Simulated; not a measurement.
A thermal frame of free sheet of monolayer 1T SnS2, cell Sn16S32, with vacuum along z, from MD with PBE at 300 K. Level of theory: PBE (plane waves, PAW).

```yaml
plane_wave_cutoff: 420 eV
k-points: Γ only
Fermi-Dirac width: 0.050 eV
spin: not polarised; no spin-orbit coupling
```

A check of the k-sampling: on the last frame of the same run a denser mesh moved the PBE forces by 0.023 eV/Å rms and the free energy by -23 meV/atom.

```xyz
48
Lattice="14.8046 0.0000 0.0000 -7.4023 12.8211 0.0000 0.0000 0.0000 15.9568" Properties=species:S:1:pos:R:3 pbc="T T T"
S      0.0718     2.1539     9.5621
S      1.9639     0.8406     6.4927
Sn     0.0262    -0.1439     8.1874
S     -1.6892     5.3419     9.3670
S      0.0685     4.0235     6.4719
Sn    -1.7610     3.1620     8.2193
S     -3.7608     8.3847     9.4529
S     -1.8339     7.4582     6.3864
Sn    -3.6735     6.3522     7.9606
S     -5.4221    11.6506     9.4736
S     -3.4872    10.5745     6.4884
Sn    -5.4926     9.4320     7.8005
S      3.8212     1.9213     9.4920
S      5.5377     0.9398     6.4153
Sn     3.8165    -0.0581     7.9749
S      1.9607     5.3371     9.1682
S      3.7944     3.9046     6.4262
Sn     1.8694     3.0715     7.9357
S      0.1684     8.3323     9.2884
S      2.1384     7.4708     6.3033
Sn     0.1496     6.3060     7.5879
S     -1.7941    11.6006     9.4406
S      0.1651    10.5232     6.4997
Sn    -1.7291     9.5568     7.9242
S      7.5021     2.0207     9.4175
S      9.1936     0.9212     6.4258
Sn     7.4402    -0.1436     7.8477
S      5.5920     5.1799     9.2731
S      7.4589     4.0710     6.3415
Sn     5.5927     3.0651     7.9491
S      3.8637     8.2435     9.3567
S      5.8780     7.2451     6.1744
Sn     3.9191     6.1595     7.6249
S      1.8444    11.5864     9.4696
S      3.7807    10.4686     6.6205
Sn     2.0646     9.3820     8.0413
S     11.1114     2.1579     9.6351
S     12.8410     0.9874     6.7633
Sn    11.0055     0.0539     8.2166
S      9.1448     5.0800     9.4701
S     11.2325     4.1436     6.5440
Sn     9.2699     3.0749     8.0100
S      7.5005     8.4707     9.2241
S      9.4871     7.3539     6.2242
Sn     7.5552     6.2005     7.7259
S      5.6194    11.5934     9.5713
S      7.5053    10.7221     6.4736
Sn     5.6473     9.5578     7.9420
```

**Question.** Give the forces on atoms 22, 29, 37, 43, 44, 46 (eV/Å), the Kohn-Sham gap at the supercell's Γ point.

**Answer.** 
```
atom             Fx Fy Fz
----  -------------------
S22     0.332 0.144 0.003
S29    0.259 -0.186 0.386
S37   -0.235 -0.193 0.059
S43    0.023 -0.710 0.423
S44   -0.390 -0.130 0.871
S46   -0.261 0.048 -0.033
```
* **Kohn-Sham gap at the supercell's Γ point**: 1.32 eV
